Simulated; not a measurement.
## Short convergence ladders for ScCuS2 (P3m1, 4 atoms in the cell)

```yaml
crystal:
  lattice:
    - [3.74915, 0.00000, 0.00000]
    - [-1.87458, 3.24686, 0.00000]
    - [0.00000, 0.00000, 6.01304]
  atoms:
    - { symbol: Sc, position: [0.00000, 0.00000, 0.01065] }
    - { symbol: Cu, position: [0.33333, 0.66667, 0.40052] }
    - { symbol: S, position: [0.66667, 0.33333, 0.26227] }
    - { symbol: S, position: [0.33333, 0.66667, 0.77766] }
```

Base method: LDA (PW92), default PAW files made with PBE (plane waves).

Base settings: basis.ecutwfc = 30.9 Ry; kpoints.mp_grid.grid = 8 8 4; hamiltonian.xc = lda; hamiltonian.pseudopotentials = {kind: paw} (the program's default PAW files); scf.occupations.method = fermi_dirac; scf.occupations.width = 0.0015 Ry.

The count of work is k-points × plane waves × bands × iterations; it is no time. Core times come from one kind of shared machine, to one figure; runs under 30 s give none.

**The cutoff for other potential files**

Level: DFT, LDA (PW92), plane waves, harder PAW files (source: dft) made with PBE.

In this ladder: hamiltonian.pseudopotentials = {kind: paw, source: dft}.

The second cell is the first with its lattice scaled by 0.98.

The mesh stays at the base's, so the ladder's end is converged at best in this setting alone.

The first pressure column holds the program's estimate of the finite-basis (Pulay) stress, which hides part of the cutoff error; the other is without it.

Only quantities that move along the ladder and can be compared are tabulated.

```tsv
basis.ecutwfc	free energy less the last step's (meV/atom)	energy of the compressed cell less the first (meV/atom)	pressure (GPa)	pressure without the Pulay estimate (GPa)	largest difference of a force vector from the last step's (eV/Å)	count of work / last
23.2 Ry	6693.99	-38.55	-7.20	-292.83	0.258	0.11
28.3 Ry	1298.53	-32.64	-6.91	-78.02	0.019	0.13
36 Ry	84.67	-28.24	-6.89	-13.66	0.010	0.19
43.7 Ry	4.53	-29.36	-6.93	-7.30	0.002	0.28
51.4 Ry	1.54	-29.41	-6.94	-6.95	0.000	0.35
61.7 Ry	1.17	-29.41	-6.94	-6.95	0.000	0.46
77.2 Ry	0.43	-29.42	-6.94	-6.96	0.000	0.65
102.9 Ry	0.00	-29.42	-6.94	-6.94	0.000	1.0
```

Coarsest basis.ecutwfc that holds the free energy within 5 meV/atom of the last step, with all finer ones: 43.7 Ry, at 0.28 of the last step's count of work; the step before is off by 85 meV/atom.

Coarsest basis.ecutwfc that holds the forces within 0.005 eV/Å of the last step, with all finer ones: 43.7 Ry, at 0.28 of the last step's count of work; the step before is off by 0.010 eV/Å.

Coarsest basis.ecutwfc that holds the pressure within 0.2 GPa of the last step, with all finer ones: 28.3 Ry, at 0.13 of the last step's count of work; the step before is off by 0.26 GPa.

The energy difference between the two cells stays within 1 meV/atom of the last step's from 43.7 Ry on, the total only from 77.2 Ry on: much of the error is common to both cells and cancels.

At the lowest cutoff the pressure without the Pulay estimate lies 286 GPa under the last step's, the usual sign of Pulay stress in an incomplete plane-wave basis.

**The density cutoff**

The mesh stays at the base's, so the ladder's end is converged at best in this setting alone.

Only quantities that move along the ladder and can be compared are tabulated.

```tsv
basis.ecutrho_ratio	free energy less the last step's (meV/atom)	pressure (GPa)
2	-4.00	-6.73
3	-0.08	-6.96
4	0.00	-6.96
5	0.00	-6.96
6	0.00	-6.96
8	0.00	-6.96
10	0.00	-6.96
12	0.00	-6.96
16	0.00	-6.96
```

Coarsest basis.ecutrho_ratio that holds the free energy within 0.5 meV/atom of the last step, with all finer ones: 3; the step before is off by 4.0 meV/atom.

Coarsest basis.ecutrho_ratio that holds the pressure within 0.05 GPa of the last step, with all finer ones: 3; the step before is off by 0.23 GPa.

**The relaxed cell against the cutoff**

On ScCuS2 (P3m1, 4 atoms in the cell): atoms on their sites.

In this ladder: relax = cell and atoms.

The mesh stays at the base's, so the ladder's end is converged at best in this setting alone.

Only quantities that move along the ladder and can be compared are tabulated.

```tsv
basis.ecutwfc	relaxed volume (Å³/atom)	relaxation steps	core time / last (rough)
15.4 Ry	17.019	62	1
18.4 Ry	17.072	27	0.7
21.7 Ry	17.024	14	0.3
26.1 Ry	16.967	9	0.4
30.9 Ry	16.959	8	0.4
37.1 Ry	16.959	8	0.6
46.3 Ry	16.959	8	0.6
61.7 Ry	16.958	8	1
```

Coarsest basis.ecutwfc that holds the relaxed volume within 0.034 Å³/atom of the last step, with all finer ones: 26.1 Ry, at about 0.4 of the last step's time; the step before is off by 0.065 Å³/atom.

At the lowest cutoff the cell relaxes to a volume 0.4 % larger than at the highest. The program relaxes on a stress corrected for the finite basis.

On the base run: the starting cell comes from a database of computed structures (which also holds hypothetical and non-ambient phases and stackings), without a prior relaxation at this level. Its lattice was rescaled by up to half a per cent. One atom was moved a little off its site on purpose.

Keys are those of the program.
